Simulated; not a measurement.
Checking a run of the program on a (001) slab of Ni3Si (cut from a parent of space group no. 221; 12 atoms in the cell). The aim is a self-consistent single point with DFT, PBE, plane waves, PAW files.

The input file:

Input:
```yaml
crystal:
  lattice:
    - [3.545100, 0.000000, 0.000000]
    - [0.000000, 3.545100, 0.000000]
    - [0.000000, 0.000000, 20.775000]
  atoms:
    - { symbol: Si, position: [0.000000, 0.000000, 0.373285] }
    - { symbol: Si, position: [0.000000, 0.000000, 0.542238] }
    - { symbol: Si, position: [0.000000, 0.000000, 0.711191] }
    - { symbol: Ni, position: [0.000000, 0.500000, 0.288809] }
    - { symbol: Ni, position: [0.500000, 0.000000, 0.288809] }
    - { symbol: Ni, position: [0.500000, 0.500000, 0.373285] }
    - { symbol: Ni, position: [0.000000, 0.500000, 0.457762] }
    - { symbol: Ni, position: [0.500000, 0.000000, 0.457762] }
    - { symbol: Ni, position: [0.500000, 0.500000, 0.542238] }
    - { symbol: Ni, position: [0.000000, 0.500000, 0.626715] }
    - { symbol: Ni, position: [0.500000, 0.000000, 0.626715] }
    - { symbol: Ni, position: [0.500000, 0.500000, 0.711191] }
basis:
  ecutwfc: 65.0
kpoints:
  mp_grid: { grid: [6, 6, 1] }
hamiltonian:
  xc: pbe
  pseudopotentials: { paw: { folder: ./paw }, kind: paw }
efield:
  axis: 3
  dipole_correction: true
scf:
  occupations: { method: gaussian, width: 0.1 }
output:
  forces: true
  eigenvalues: true
```

Log, with long lists cut:

```
WARN basis.ecutwfc = 65 eV is below the records' recommended cutoff, and the density's cutoff is lower with it unless basis.ecutrho_ratio is high enough to …
WARN dft: RAYON_NUM_THREADS=1 ignored (pool sized by the plan → 1); use --threads N
Pseudopotentials: kind: paw
Pseudopotential: Si, paw, valence charge 4
Pseudopotential: Ni, paw, valence charge 18
Crystal: 12 atoms, lattice volume = 261.095 Å³
Basis set: ecut = 65 eV, 327 PW (Γ), exchange–correlation on 20×20×120 points (8 copies of the dense FFT grid, shifted against one another)
Bands: 105, of which v1, the nominal top of the filled ones, is band 87 counted from 1 (86 counted from 0)
Symmetry: 8 space group operations
Space group: P4mm (ITA 99), of the structure as read, at distance tolerance 6.4e-5 Å
k-points: 10 of 36
Initial density: superposition of atomic densities (neutral atoms: chi_scale 0, normalization atom)
Initial wavefunctions: pseudopotential atomic-orbital guess
Eigensolver: davidson
Functional: x = pbe(κ = 0.804, μ = 0.2195149727645171), c = pbe(β = 0.06672455060314922)
SCF iter   1: F=—  HF=-51048.452208 eV  |F-HF|=—  |Δ(HF+E_count)|=         —  Δρ=2.23e0  dr2=1.64e4  ethr=3.10e-3  p=-0.008 e·Å  D=-5.59e-3 V/Å  ΔV_dip=0.12 eV  dr2_dipole=3.16e2  V_vac-E_F(+/−)=-9.23/-9.31 eV  ⟨swp⟩=1.0  Hψ=3121  notcnv=0
all-band conjugate gradients solve this SCF's bands
efield: sawtooth ramp at fractional position 0.9500 (placed from the atoms, in the widest stretch of the axis that holds none …
   [... lines left out ...]
WARN: efield: at this solve's end the planar-averaged density reaches 7.39e-3 e/Å³ inside the ramp window [0.9019, 0.0981] (bound 1e-5 e/Å³) …
SCF 1 converged in 14 iterations: F = -43761.198981 eV  dr2 = 9.70e-8
the forces of this run sum to 1.218e-1 eV/Å along one axis, over √12 times 1.000e-2 eV/Å (the walk's relax.f_tol, or that key's default on a run that moves no …
Free energy (F): -43761.198981 eV
Internal energy: -43761.186316 eV  (E = F + TS)
E sigma→0 (E₀):  -43761.192649 eV
Entropy (-TS):   -0.012665 eV (-1.055 meV/atom)
Fermi energy:    14.466908 eV
Dipole field:    D = 0.080802 V/Å  (p = 0.116589 e·Å, saw-weighted, corrected)
Work function:   Φ+ = withheld (plateau slope 2.0e0 eV/Å)   Φ− = withheld (plateau slope 1.9e0 eV/Å)
   [... lines left out ...]
Levels:          The Fermi level and band energies are counted from a zero that moves with the ramp; work functions are not
   [... lines left out ...]
  atom   7  Ni     0.00000000    -0.00000000     0.20866753
  atom   8  Ni     0.00000000     0.00000000     0.20866753
  atom   9  Ni    -0.00000000     0.00000000    -0.89915646
  atom  10  Ni    -0.00000000     0.00000000    -7.28253146
  atom  11  Ni    -0.00000000    -0.00000000    -7.28253146
  atom  12  Ni    -0.00000000     0.00000000    -7.47537668
```

### Question
Is this run sound? If not, what is wrong?

### Answer
The run is not sound. The fault is a basis or grid far too coarse for these potentials. The error of an incomplete plane-wave basis or grid does not cancel at such settings. To fix it, restore the cutoff that the potentials need and check convergence. The run converged in 14 iterations without an error; against the sound input the free energy rises by 892 eV/atom and the largest force goes from 0.940 to 9.744 eV/Å.

An input that runs soundly differs in these lines (not the only fix; some lines may just follow from the change or write a value another way):
```diff
-  ecutwfc: 65.0
+  ecutwfc: 420.0 eV
-  occupations: { method: gaussian, width: 0.1 }
+  occupations: { method: gaussian, width: 0.1 eV }
```

With that input, the run converged in 19 iterations: free energy E − TS (on the zero of these files) -54466.5082 eV; Fermi level (on the code's own zero) 6.29 eV; largest force (vector length) 0.940 eV/Å (DFT, PBE, plane waves, PAW files).

On the sound input: the starting cell has typed, rounded lattice constants, without a prior relaxation at this level. The slab is cut from that crystal, and its faces are unrelaxed. Its lattice was rescaled in the plane by a random factor within 2.5 % of one. Spin polarisation is off.
